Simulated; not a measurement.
A user runs the unnamed code on a sheet of HfS2 (3 atoms in the cell) and asks whether the run is sound. The aim is a self-consistent single point with DFT, LDA (PW92), plane waves, default PAW files made with PBE.

Cell that was meant: a = 3.6897 Å, b = 3.6897 Å, c = 16.9379 Å, α = 90.00°, β = 90.00°, γ = 120.00°.

Part of the input:

Unnamed-code input:
```yaml
  pseudopotentials: { kind: paw }
scf:
  occupations: { method: cold, width: 0.0073 Ry }
  convergence: { dr2_threshold: 1.0e+00 eV }
output:
  forces: true
  eigenvalues: true
```

Output (repeated stretches shortened):

```
   [... lines left out ...]
PAW frozen core: S, regenerated for the run's functional, and the local potential with it
Initial density: superposition of atomic densities (neutral atoms: chi_scale 0, normalization atom), corrected by the library's trained network
Initial wavefunctions: pseudopotential atomic-orbital guess
Eigensolver: davidson
Functional: x = slater, c = lda
iter 1 solved again at ethr=2.12e-4 eV; its pass at ethr=3.10e-3 eV (dr2=8.07e-2 eV) is discarded
SCF iter   1: F=—  HF=-17220.392777 eV  |F-HF|=—  |Δ(HF+E_count)|=         —  Δρ=4.60e-3  dr2=8.27e-2  ethr=2.12e-4  ⟨swp⟩=2.0  Hψ=1969  notcnv=0
all-band conjugate gradients solve this SCF's bands
preconditioner: auto → Resta (q_TF=auto, 2.069 Å⁻¹)
SCF iter   2: F=-17220.368232 eV  HF=-17220.378414 eV  |F-HF|=1.02e-2  |Δ(HF+E_count)|=   1.44e-2  S|Δr|=    0.00e0  Δρ=1.96e-3  dr2=1.09e-2  ethr=2.12e-4  ⟨swp⟩=10.4  Hψ=2453  notcnv=0
WARN: F and its Harris–Foulkes estimate disagree by 1.02e-2 eV at the final density (on a DFT+U run the figure also counts the on-site term, by absolute value) …
solved again in the potential of the output density, both published band edges move by more than their bars of 0.0100 and 0.0100 eV — the edges read -1.395 and …
SCF 1 converged in 2 iterations: F = -17220.368232 eV  dr2 = 1.09e-2
Stability not checked (fill_not_monotonic)
Free energy (F): -17220.368232 eV
Internal energy: -17220.368232 eV  (E = F + TS)
E sigma→0 (E₀):  -17220.368232 eV
Fermi energy:    -0.735802 eV
--- Forces (eV/Å), atoms counted from 1 ---
  atom   1  Hf    -0.00000000     0.00000000     0.00000000
  atom   2  S      0.00000000     0.00000000    -0.93249148
  atom   3  S     -0.00000000    -0.00000000     0.93249148
--- Stress (GPa, compression-positive) ---
       -2.990086      -0.000000      -0.000000
       -0.000000      -2.990086      -0.000000
       -0.000000      -0.000000      -2.246142
  P = ⅓ Tr σ = -2.7421 GPa (-27.421 kbar)
  The stress holds the Pulay correction. Without it, at fixed plane waves, as pw.x and ABINIT print it: P = -2.7492 GPa
```

Is anything amiss in this input, and did it matter?

The run is not sound. The fault is a convergence threshold that is too loose. A loop that stops early leaves an energy error of second order in the density error, but errors of first order in forces and stress. To fix it, tighten the threshold. The run converged in 2 iterations without an error; against the sound input the free energy goes up by 2.5 meV/atom, the largest force goes from 0.980 to 0.932 eV/Å and the gap on the mesh goes from 1.159 to 1.184 eV.

The sound input it was made from differs as follows (other fixes are possible):
```diff
-  convergence: { dr2_threshold: 1.0e+00 eV }
```

With that input, the run converged in 7 iterations: free energy E − TS (on the zero of these files) -17220.3759 eV; top of the valence band (on the code's own zero) -1.46 eV; gap on the k-point mesh 1.16 eV; pressure averaged over the cell with its vacuum -2.85 GPa; largest force (vector length) 0.980 eV/Å (DFT, LDA (PW92), plane waves, default PAW files made with PBE).

On the sound input: the starting cell was generated: these elements placed on a structure prototype, without a prior relaxation; it need not be a known phase or ordering of this composition. Its lattice was rescaled in the plane by a random factor within 2.5 % of one. Spin-orbit coupling is off.
